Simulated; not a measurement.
Defect: extra Zn in zinc-blende AlN, charge state +2, in a split (kicked-out) configuration: Zn sits close to an Al site, and the Al atom displaced from it sits in a neighbouring interstitial site. Method: PBE, PAW (plane waves to 420 eV).

Input file:

Input:
```yaml
crystal:
  lattice:
    - [8.80621211, 0.0, 0.0]
    - [0.0, 8.80621211, 0.0]
    - [0.0, 0.0, 8.80621211]
  atoms:
    - { symbol: Al, position: [0.0021092, 0.0039772, -0.2321728] }
    - { symbol: Al, position: [0.000413, -0.0001291, 0.4789027] }
    - { symbol: Al, position: [0.0002026, 0.4998623, 0.0053918] }
    - { symbol: Al, position: [0.0004186, 0.5000685, 0.4957498] }
    - { symbol: Al, position: [0.5005049, 0.0002257, 0.0055168] }
    - { symbol: Al, position: [0.500102, 0.0001417, 0.4956904] }
    - { symbol: Al, position: [0.4999973, 0.5001025, 0.002017] }
    - { symbol: Al, position: [0.500163, 0.5001457, 0.4984063] }
    - { symbol: N, position: [0.1271996, 0.1270406, 0.3729368] }
    - { symbol: N, position: [0.1306424, 0.1335117, 0.8586555] }
    - { symbol: N, position: [0.1265534, 0.6246378, 0.3785705] }
    - { symbol: N, position: [0.1271934, 0.6199899, 0.8767764] }
    - { symbol: N, position: [0.6245362, 0.1265699, 0.3787178] }
    - { symbol: N, position: [0.6202879, 0.1271228, 0.8766847] }
    - { symbol: N, position: [0.6243667, 0.6244484, 0.3744522] }
    - { symbol: N, position: [0.6248401, 0.62469, 0.875475] }
    - { symbol: Al, position: [0.0011599, 0.2597654, 0.2537891] }
    - { symbol: Al, position: [0.0035359, 0.2797484, 0.748974] }
    - { symbol: Al, position: [0.0056962, 0.7393377, 0.2564172] }
    - { symbol: Al, position: [-0.0030473, 0.7204065, 0.7493798] }
    - { symbol: Al, position: [0.5009806, 0.2521539, 0.2506669] }
    - { symbol: Al, position: [0.5002843, 0.2553697, 0.7500426] }
    - { symbol: Al, position: [0.4991181, 0.7481993, 0.2506567] }
    - { symbol: Al, position: [0.5001586, 0.7449212, 0.749967] }
    - { symbol: N, position: [0.1257896, 0.3748393, 0.125707] }
    - { symbol: N, position: [0.1295488, 0.3813861, 0.6201896] }
    - { symbol: N, position: [0.1376843, 0.8597367, 0.1421913] }
    - { symbol: N, position: [0.1194666, 0.880799, 0.6336952] }
    - { symbol: N, position: [0.6234499, 0.3768845, 0.1257869] }
    - { symbol: N, position: [0.6257155, 0.374728, 0.6248778] }
    - { symbol: N, position: [0.6254411, 0.8743606, 0.1257731] }
    - { symbol: N, position: [0.6188029, 0.8708564, 0.6202859] }
    - { symbol: Al, position: [0.255013, -0.0012595, 0.2455922] }
    - { symbol: Al, position: [0.2801049, 0.0035382, 0.7494356] }
    - { symbol: Al, position: [0.2520805, 0.5010339, 0.250541] }
    - { symbol: Al, position: [0.2554532, 0.4999729, 0.750008] }
    - { symbol: Al, position: [0.7523047, 0.0012536, 0.2495816] }
    - { symbol: Al, position: [0.7204083, -0.0031246, 0.749064] }
    - { symbol: Al, position: [0.7481059, 0.4991453, 0.2508128] }
    - { symbol: Al, position: [0.745163, 0.5000821, 0.7499963] }
    - { symbol: N, position: [0.3751096, 0.1257698, 0.1256286] }
    - { symbol: N, position: [0.3815877, 0.1292401, 0.6203599] }
    - { symbol: N, position: [0.3766642, 0.6236267, 0.1256003] }
    - { symbol: N, position: [0.3747024, 0.6256154, 0.6248087] }
    - { symbol: N, position: [0.8595877, 0.1398236, 0.1381231] }
    - { symbol: N, position: [0.8810611, 0.1191556, 0.6332974] }
    - { symbol: N, position: [0.8744092, 0.6250168, 0.1256089] }
    - { symbol: N, position: [0.8712526, 0.6188377, 0.6204015] }
    - { symbol: Al, position: [0.2519387, 0.2518433, 0.0016045] }
    - { symbol: Al, position: [0.2525023, 0.2522242, 0.4974226] }
    - { symbol: Al, position: [0.2525901, 0.7477307, 0.0018753] }
    - { symbol: Al, position: [0.251552, 0.7488241, 0.5000549] }
    - { symbol: Al, position: [0.7475405, 0.2528595, 0.0019652] }
    - { symbol: Al, position: [0.7488533, 0.2515339, 0.5000848] }
    - { symbol: Al, position: [0.7480531, 0.747941, 0.0017507] }
    - { symbol: Al, position: [0.7480513, 0.7477604, 0.4975051] }
    - { symbol: N, position: [0.3758687, 0.375971, 0.3744403] }
    - { symbol: N, position: [0.3755123, 0.3753268, 0.8755509] }
    - { symbol: N, position: [0.3755536, 0.873884, 0.3784937] }
    - { symbol: N, position: [0.3804693, 0.8731091, 0.87692] }
    - { symbol: N, position: [0.8738908, 0.375697, 0.3786989] }
    - { symbol: N, position: [0.8732914, 0.3800909, 0.8766734] }
    - { symbol: N, position: [0.8731806, 0.8729863, 0.3729626] }
    - { symbol: N, position: [0.8687231, 0.8659131, 0.863458] }
    - { symbol: Zn, position: [0.0031382, -0.0131169, 0.042757] }
  symmetry: { detect: false }
basis:
  ecutwfc: 420
  ecutrho_ratio: 4
  xc_grid: 2
kpoints:
  mp_grid: { grid: [1, 1, 1] }
hamiltonian:
  xc: pbe
  dispersion: none
  pseudopotentials: { kind: paw }
total_charge: 2
scf:
  occupations: { method: fermi_dirac, width: 0.01 }
  n_extra_bands: 14
  lower_state_search: "off"
relax:
  f_tol: 0.025
  max_steps: 70
  adjacent_minimum: "off"
  escape_saddle: false
output:
  forces: true
```

Output (shortened: later set-up and iteration lines, positions, band rows, forces cut):

```
Relaxation: its limit of steps is 70 (relax.max_steps)
WARN dft: RAYON_NUM_THREADS=4 ignored (pool sized by the plan → 4); use --threads N
Pseudopotentials: kind: paw
Pseudopotential: Al, paw, valence charge 3
Pseudopotential: N, paw, valence charge 5
Pseudopotential: Zn, paw, valence charge 12
Functional definition: PBE
Crystal: 65 atoms, lattice volume = 682.916 Å³
Basis set: ecut = 420 eV, 13301 PW (Γ), exchange–correlation on 120×120×120 points (8 copies of the dense FFT grid, shifted against one another)
Bands: 147, of which v1, the nominal top of the filled ones, is band 133 counted from 1 (132 counted from 0)
Symmetry: 1 space group operations
k-points: 1
Initial density: superposition of atomic densities (neutral atoms scaled as one to the charged cell's electrons …
Initial wavefunctions: pseudopotential atomic-orbital guess
Eigensolver: davidson (1 slots, one band per worker (no LLC map))
Functional: x = pbe(κ = 0.804, μ = 0.2195149727645171), c = pbe(β = 0.06672455060314922)
SCF iter   1: F=—  HF=-32905.975022 eV  |F-HF|=—  |Δ(HF+E_count)|=         —  Δρ=1.37e-2  dr2=1.32e0  ethr=1.77e-3  ⟨swp⟩=6.0  Hψ=701  notcnv=0
all-band conjugate gradients solve this SCF's bands
preconditioner: auto → Resta (q_TF=auto, 2.332 Å⁻¹)
SCF iter   2: F=—  HF=-32905.605545 eV  |F-HF|=—  |Δ(HF+E_count)|=   3.69e-1  Δρ=2.10e-3  dr2=6.98e-2  ethr=4.95e-4  ⟨swp⟩=2.0  Hψ=283  notcnv=0  defer=10
SCF iter   3: F=—  HF=-32905.580052 eV  |F-HF|=—  |Δ(HF+E_count)|=   2.55e-2  Δρ=1.75e-3  dr2=3.67e-2  ethr=2.62e-5  ⟨swp⟩=3.0  Hψ=285  notcnv=0  defer=10
SCF iter   4: F=—  HF=-32905.574040 eV  |F-HF|=—  |Δ(HF+E_count)|=   6.01e-3  Δρ=9.17e-4  dr2=6.32e-3  ethr=1.38e-5  ⟨swp⟩=2.0  Hψ=242  notcnv=0  defer=10
SCF iter   5: F=—  HF=-32905.574941 eV  |F-HF|=—  |Δ(HF+E_count)|=   9.01e-4  Δρ=3.89e-4  dr2=7.68e-4  ethr=2.38e-6  ⟨swp⟩=2.0  Hψ=283  notcnv=0  defer=10
SCF iter   6: F=—  HF=-32905.574916 eV  |F-HF|=—  |Δ(HF+E_count)|=   2.57e-5  Δρ=7.43e-5  dr2=3.86e-5  ethr=2.89e-7  ⟨swp⟩=3.0  Hψ=270  notcnv=0  defer=10
SCF iter   7: F=-32905.574919 eV  HF=-32905.574924 eV  |F-HF|=4.14e-6  |Δ(HF+E_count)|=   7.84e-6  Δρ=4.53e-5  dr2=1.20e-5  ethr=5.87e-9  ⟨swp⟩=4.0  Hψ=514  notcnv=0
SCF 1 converged in 7 iterations: F = -32905.574919 eV  dr2 = 1.20e-5
relax step   1: F+E_penalty+E_count = -32905.57491947 eV  Δ(F+E_penalty+E_count) = +0.000e0 eV  Δτ_max = 0.0000 Å  (7 SCF iters, dr2 threshold 1.56e-5 eV, accepted)
density extrapolation: transplant  |δρ|_rms = 6.882e-2 e/Å³  SAD shift = 5.641e-2 e/Å³
SCF 2 converged in 6 iterations: F = -32905.843646 eV  dr2 = 3.94e-6
relax step   2: F+E_penalty+E_count = -32905.84364572 eV  Δ(F+E_penalty+E_count) = -2.687e-1 eV  Δτ_max = 0.0435 Å  (6 SCF iters, dr2 threshold 1.00e-4 eV, accepted)
density extrapolation: transplant  |δρ|_rms = 6.878e-2 e/Å³  SAD shift = 1.001e-1 e/Å³
SCF 3 converged in 6 iterations: F = -32905.971069 eV  dr2 = 4.75e-6
relax step   3: F+E_penalty+E_count = -32905.97106935 eV  Δ(F+E_penalty+E_count) = -1.274e-1 eV  Δτ_max = 0.0788 Å  (6 SCF iters, dr2 threshold 6.14e-5 eV, accepted)
SCF 4 converged in 4 iterations: F = -32905.971071 eV  dr2 = 2.38e-8
relax step   4: F+E_penalty+E_count = -32905.97107074 eV  Δ(F+E_penalty+E_count) = -1.397e-6 eV  Δτ_max = 0.0000 Å  (4 SCF iters, accepted)
density extrapolation: transplant  |δρ|_rms = 6.876e-2 e/Å³  SAD shift = 7.278e-3 e/Å³
SCF 5 converged in 6 iterations: F = -32905.971633 eV  dr2 = 4.41e-8
relax step   5: F+E_penalty+E_count = -32905.97163307 eV  Δ(F+E_penalty+E_count) = -5.623e-4 eV  Δτ_max = 0.0056 Å  (6 SCF iters, accepted)
SCF converged after 6 iterations
Free energy (F): -32905.971633 eV
Harris-Foulkes:  -32905.971633 eV  (|F-HF|=1.10e-8)
Internal energy: -32905.971633 eV  (E = F + TS)
E sigma→0 (E₀):  -32905.971633 eV
Fermi energy:    8.713215 eV
--- Per-component energies (eV) ---
  E_band       = 517.834615
  E_kinetic    = 5201.028958
  E_local      = -9434.582966  (includes V_loc(G=0)·N_el)
  E_nonlocal   = 2380.599694
  E_hartree    = 3492.654278
  E_xc         = -3375.123054
  E_vxc        = -3479.734676  (∫ρ·V_xc dr)
  E_paw        = -20868.225451  (= ΣΔE_a)
  E_vpaw       = -1134.789898  (= ΣTr[D̂ρ^β])
  E_aug_tail   = 0.002743  (compensation charges beyond the density's cutoff)
  E_ewald      = -10302.325835
  E_smearing   = -0.000000  (= −TS)
  E_closure    = 0.000000  (closes the sum)
  E_deformation_potential = 34.310716  (in the stress; not in F)
  Σ components = -32905.971633   (vs F -32905.971633, Δ=0.00e0)
  [band-id]    e_kinetic+e_local+e_nonlocal+2·e_hartree+e_vxc+e_vpaw+e_augmentation_tail = 517.832411   (vs E_band 517.834615, Δ=-2.20e-3)
--- Band table ---
  band table: none
--- Relaxed structure (5 steps of the walk, 5 accepted, 0 SCFs on fresh bases) ---
```
